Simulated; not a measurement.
# Effect of pressure 3 GPa on GaAgSe2

Take GaAgSe2 in the chalcopyrite structure (space group I-42d, No. 122; a = 5.9165 Å, c = 11.1030 Å) as the base.

The change: a hydrostatic pressure of 3 GPa.

Calculations: Kohn–Sham DFT with the PBEsol functional, run with PAW and 420 eV plane waves, spin-orbit coupling left out. Γ-centred 8×8×8 mesh, Fermi–Dirac width 0.05 eV.

| quantity | base | changed | shift |
|---|---|---|---|
| volume per atom | 24.29 Å³ | 23.23 Å³ | -1.066 Å³ |
| density | 5.73 g/cm³ | 6.00 g/cm³ | +0.263 g/cm³ |
| c/a ratio | 1.877 | 1.861 | -0.0154 |
| shortest interatomic distance | 2.426 Å | 2.393 Å | -0.033 Å |
| enthalpy H = E + PV relative to the base's energy | – | +0.44 eV/atom | – |
| band gap | 0.23 eV | 0.35 eV | +0.12 eV |
| gap character | direct at Γ | direct at Γ | – |
| mean gap deformation potential ΔEg/Δln V | – | -2.8 eV | – |
| width of the top valence band | 0.96 eV | 1.07 eV | +0.11 eV |
| electron mass | – | 0.041 mₑ along c, 0.062 mₑ across (at Γ) | – |
| valence-band top at Γ (three highest levels, from the VBM) | 0.00, -0.24, -0.24 eV | 0.00, -0.26, -0.26 eV | – |

Final structure:

```
CELL_PARAMETERS angstrom
     -2.92236     2.92236     5.43918
      2.92236    -2.92236     5.43918
      2.92236     2.92236    -5.43918
ATOMIC_POSITIONS crystal
  Ag 0.75000 0.25000 0.50000
  Ag 0.00000 0.00000 0.00000
  Ga 0.25000 0.75000 0.50000
  Ga 0.50000 0.50000 0.00000
  Se 0.14919 0.12500 0.52419
  Se 0.60081 0.62500 0.47581
  Se 0.37500 0.85081 0.97581
  Se 0.87500 0.39919 0.02419
```

Load acts through the strain it causes; cell and atoms are relaxed under it. Effective masses come from finite differences of ±0.01 Å⁻¹. No phonon test of stability was made. A zero or small gap of GaAgSe2 can be the functional's error rather than a property of the material.
